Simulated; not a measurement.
Start of a relaxation of In(As,Sb) alloy cell In8AsSb7 (zinc blende start), prepared with a machine-learned potential:

```
CELL_PARAMETERS angstrom
      0.00000     6.57845     6.57845
      6.57845     0.00000     6.57845
      6.57845     6.57845     0.00000
ATOMIC_POSITIONS crystal
  In 0.00694 0.00694 0.97917
  In 0.00694 0.00694 0.50694
  In 0.00160 0.49947 0.99947
  In 0.00694 0.47917 0.50694
  In 0.49947 0.00160 0.99947
  In 0.47917 0.00694 0.50694
  In 0.49947 0.49947 0.99947
  In 0.49947 0.49947 0.50160
  Sb 0.12259 0.12259 0.12741
  As 0.12500 0.12500 0.62500
  Sb 0.12259 0.62741 0.12741
  Sb 0.12259 0.62741 0.62259
  Sb 0.62741 0.12259 0.12741
  Sb 0.62741 0.12259 0.62259
  Sb 0.62500 0.62500 0.12500
  Sb 0.62741 0.62741 0.62259
```

The numbers are results of PBE (plane waves to 420 eV, PAW), not measurements. Scalar-relativistic, without spin–orbit coupling. Its k-point mesh 4×4×4, Fermi–Dirac width 0.01 eV.

Held fixed: nothing of the cell; free forces relaxed under 0.03 eV/Å.

What does it relax into, and how much energy is released?

The energy falls by 0.060 eV, and the end has space group F-43m, which the start had and the run cannot lower.

```
CELL_PARAMETERS angstrom
      0.00000     6.58016     6.58016
      6.58016     0.00000     6.58016
      6.58016     6.58016     0.00000
ATOMIC_POSITIONS crystal
  In 0.00461 0.00461 0.98616
  In 0.00461 0.00461 0.50461
  In 0.00102 0.49966 0.99966
  In 0.00461 0.48616 0.50461
  In 0.49966 0.00102 0.99966
  In 0.48616 0.00461 0.50461
  In 0.49966 0.49966 0.99966
  In 0.49966 0.49966 0.50102
  Sb 0.12438 0.12438 0.12562
  As 0.12500 0.12500 0.62500
  Sb 0.12438 0.62562 0.12562
  Sb 0.12438 0.62562 0.62438
  Sb 0.62562 0.12438 0.12562
  Sb 0.62562 0.12438 0.62438
  Sb 0.62500 0.62500 0.12500
  Sb 0.62562 0.62562 0.62438
```
